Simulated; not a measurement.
**BaTiO3: Re on a Ti site (arrangement B)**

Consider a 20-atom supercell of BaTiO3 (space group P4mm, No. 99; a = 3.9722 Å, c = 4.1130 Å) at its relaxed geometry.

Now apply this change: one Ti atom is replaced by Re, atoms relaxed at fixed cell, starting from a slightly rattled geometry.

Computed with plane-wave PAW DFT at the r2SCAN level (unnamed code 500 eV), spin-orbit coupling left out. Γ-centred 4×4×4 mesh, Fermi–Dirac width 0.01 eV.

```json
[
 {"quantity": "pressure", "base": "0.0 GPa", "changed": "0.1 GPa", "shift": "+0.1 GPa"},
 {"quantity": "gap of the supercell", "base": "2.23 eV", "changed": "0.45 eV", "shift": "-1.78 eV"},
 {"quantity": "total moment of the cell", "base": "–", "changed": "3.0 μB", "shift": "–"},
 {"quantity": "largest displacement of a host atom from its site in the perfect cell", "base": "–", "changed": "0.10 Å", "shift": "–"},
 {"quantity": "shift of the substituted atom off its lattice site", "base": "–", "changed": "0.15 Å", "shift": "–"}
]
```

Final structure:

```xyz
20
Lattice="3.9722 -3.9722 -4.1130 -3.9722 3.9722 -4.1130 3.9722 3.9722 4.1130" Properties=species:S:1:pos:R:3 pbc="T T T"
Re     2.0006     1.9860    -2.3813
Ti     1.9748     2.0092     1.7924
Ti     2.0001     5.9819     1.8546
Ti     1.9741    -1.9857    -2.2585
Ba     0.0218     0.0175    -0.2903
Ba    -0.0036    -0.0079    -4.4032
Ba     3.9687     0.0173    -0.2890
Ba     0.0220     3.9641    -0.2914
O      2.0001     1.9866    -0.3589
O      2.0000     1.9866    -4.4600
O      5.9735     1.9860    -0.4047
O     -1.9714     1.9854    -4.5178
O      2.0026    -0.0220    -2.3943
O     -1.9688     3.9667    -2.3884
O      2.0035     3.9536     1.7248
O      2.0029     3.9936    -2.3946
O     -0.0068     1.9843    -2.3945
O      4.0066    -1.9886    -2.3883
O      4.0087     1.9841    -2.3943
O      3.9937     1.9834     1.7246
```

Other magnetic orders, which the real material may have, were not ruled out. In so small a cell the defect repeats every few ångströms: this is an ordered compound, not a dilute defect. With Re present, leaving out spin-orbit coupling can change the band edges. A gap here joins edges of opposite spin (a spin-flip gap). Spin-polarised in the final run: Re on a Ti site; the other runs are not. The defect cell is spin-polarised and ends with 3.0 μB.
